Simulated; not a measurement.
The slab is Si(100) 2x1 dimer surface, one row of 4 dimers, 5 layers, bottom layer H-capped and fixed, every top atom capped by H; cell 7.7 x 15.3 Å; two neighbouring H replaced by SH; about 5 Å thick over the host's atoms, 24 atoms held; the lower dihydride is canted and the layers over it are shifted sideways by a few tenths of an Å, alike in all states. Method: PBE-D3(BJ) (plane waves to 420 eV, PAW). Sampling: 2x1x1 k points. The slab states were run without spin polarisation. A thicker slab, a larger cell or a denser mesh can move such energies by a tenth of an eV or more. No zero-point or entropy terms are included. Each state was relaxed from one prepared geometry.

One GeH4 a cell is brought to Si(100)-2x1:H with two SH. Relaxed result near the molecule:

```csv
atom,x (Å),y (Å),z (Å)
H(60),1.113,12.122,9.001
H(61),4.634,12.119,9.005
H(63),3.356,8.365,10.099
Ge(a0),3.211,11.936,11.722
H(a1),2.545,10.816,10.912
H(a2),2.644,11.945,13.151
H(a3),2.918,13.291,11.054
H(a4),4.729,11.707,11.769
```

Question: What is the adsorption energy against the free GeH4 and the slab before, and how much of it is dispersion?

Answer: -0.19 eV (negative: bound); the D3 term gives -0.20 eV of it. Its closest contacts to the rest of the cell: H(a1)...H(63) 2.71 Å, H(a1)...H(60) 2.72 Å, H(a4)...H(61) 2.80 Å.
